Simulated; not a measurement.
**Effect of P = 7.5 GPa on Mg2FeH6**

The parent structure is Mg2FeH6 (space group Fm-3m, No. 225; a = 6.344 Å).

Modification: cell and atoms relaxed at P = 7.5 GPa.

Calculations: PBEsol/PAW, no spin-orbit coupling. Γ-centred 9×9×9 mesh, Fermi–Dirac width 0.05 eV.

| quantity | base | changed | shift |
|---|---|---|---|
| volume per atom | 7.09 Å³ | 6.56 Å³ | -0.53 Å³ |
| lattice parameter a | 634.4 pm | 618.2 pm | -16.2 pm |
| shortest interatomic distance | 155.0 pm | 153.9 pm | -1.1 pm |
| band gap | 1.80 eV | 1.85 eV | +0.06 eV |
| gap character | direct at X | direct at X | – |
| mean gap deformation potential ΔEg/Δln V | – | -0.7 eV | – |
| width of the top valence band | 0.78 eV | 0.85 eV | +0.07 eV |

Final structure:

```
Mg2FeH6
1.0
    0.00000     3.09119     3.09119
    3.09119     0.00000     3.09119
    3.09119     3.09119     0.00000
Mg Fe H
2 1 6
Direct
  0.25000   0.25000   0.25000
  0.75000   0.75000   0.75000
  0.00000   0.00000   0.00000
  0.75100   0.24900   0.75100
  0.24900   0.75100   0.24900
  0.75100   0.24900   0.24900
  0.24900   0.75100   0.75100
  0.75100   0.75100   0.24900
  0.24900   0.24900   0.75100
```

Relaxations keep the symmetry of their start, so a distortion to a lower symmetry or another phase is not found. Starting moments died away in a run here; a magnetic solution may still exist. Run without spin polarisation: Mg2FeH6.
